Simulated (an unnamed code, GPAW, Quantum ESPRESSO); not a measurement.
## W (Im-3m, 1 atom in the cell) computed with different codes at matched settings

Relaxation of cell and atoms.

```
W
1.0
   -1.58516     1.58516     1.58516
    1.58516    -1.58516     1.58516
    1.58516     1.58516    -1.58516
W
1
Direct
  0.00000   0.00000   0.00000
```

Shared settings, as the unnamed code writes them: kpoints.mp_grid.grid = 19 19 19; scf.occupations.method = fermi_dirac; scf.occupations.width = 0.136 eV. Potentials and cutoffs stand in the table.

| code | model | final volume (Å³/atom) | cutoff |
|---|---|---|---|
| Quantum ESPRESSO | PBE, GBRV 1.5 ultrasoft (PBE) pseudopotentials | 15.96 | 40 Ry |
| unnamed code | PBE, PAW files | 16.14 | default |
| GPAW | PBE, GPAW PAW datasets PBE (gpaw-data 1.0.1) | 16.12 | 550 eV |

On the unnamed code's run: spin-orbit coupling is off. Spin polarisation is off.

The spread over the programs that give each value: final volume within 0.18 Å³/atom.

The programs treat the finite-basis stress differently while the cell relaxes: the unnamed code adds an estimate of it. Left uncorrected at a low cutoff, this stress makes the relaxed cell too small, so Quantum ESPRESSO's smaller volume at 40 Ry may be a cutoff effect and not a difference between the codes. A higher cutoff would test this.

The starting cell comes from a database of computed structures (which also holds hypothetical and non-ambient phases and stackings), without a prior relaxation at this level.

Keys are those of the unnamed code.
